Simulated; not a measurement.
zinc blende InAs, (111) cell, strained to GaAs (held in plane at the lattice of GaAs): strain -7.12 and -7.12 % in plane, +4.47 % along the normal after relaxing.

```yaml
crystal:
  lattice:
    - [4.06308, 0.00000, 0.00000]
    - [-2.03154, 3.51873, 0.00000]
    - [0.00000, 0.00000, 11.19519]
  atoms:
    - { symbol: In, position: [0.00000, 0.00000, 0.00671] }
    - { symbol: As, position: [0.00000, 0.00000, 0.24329] }
    - { symbol: In, position: [0.33333, 0.66667, 0.34004] }
    - { symbol: As, position: [0.33333, 0.66667, 0.57662] }
    - { symbol: In, position: [0.66667, 0.33333, 0.67338] }
    - { symbol: As, position: [0.66667, 0.33333, 0.90996] }
```

Methods: PBE (plane waves to 420 eV, PAW); r2SCAN (plane waves to 500 eV, PAW); PBE with spin-orbit coupling (plane waves to 420 eV, PAW); HSE06 (plane waves to 420 eV, PAW); HSE06 with spin-orbit coupling (plane waves to 420 eV, PAW). Geometries and values that name no level are of the first. Values not marked SOC have no spin–orbit coupling; PBE gaps are too small against experiment. Its k-point mesh 9×9×3, Fermi–Dirac width 0.01 eV. HSE06 ran on meshes of its own (6×6×2); its edges and gaps are taken over the mesh and over extra points off it, mostly where PBE has its edges.

All levels ran on one geometry.

```csv
level,mesh,gap (eV),valence edge over the mean potential (eV),conduction edge (eV)
PBE,9×9×3,under 0.05,–,–
r2SCAN,9×9×3,under 0.05,–,–
HSE06,6×6×2,under 0.05,–,–
PBE+SOC,9×9×3,under 0.05,–,–
HSE06+SOC,6×6×2,under 0.05,–,–
```
